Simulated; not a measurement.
```xyz
2
Lattice="0.1132 3.0230 3.0230 3.0230 0.1132 3.0230 3.0230 3.0230 0.1132" Properties=species:S:1:pos:R:3 pbc="T T T"
In     0.0167     0.0167     0.0167
P      1.5231     1.5231     1.5231
```

Computed with r2SCAN with spin-orbit coupling, rigid bands (plane waves, PAW). Condition of this run: uniaxial stress along [111] of -5 GPa (compression positive) (the target of the relaxation). How the cell was made: cell and atoms relaxed with PBEsol, then loaded as said.

Question: Predict the hole conductivity mass (n e² τ/σ) at 300 K and low doping, with σ the diagonal element along a cubic axis (x, y or z).

Answer: 0.46 mₑ, the same for x, y and z. The tensor isn't isotropic, though: holes are heavier along [111] than across it.

Question: Predict the electron conductivity mass (n e² τ/σ) at 300 K and low doping, again along a cubic axis.

Answer: 0.077 mₑ, the same for x, y and z. Electrons are somewhat lighter along [111] than across it.

Question: And the band gap?

Answer: 0.71 eV at this level; semilocal functionals usually fall short of the measured gap.

Rigid bands, one relaxation time for all states, no polarons. Geometry: cell and atoms relaxed with PBEsol.
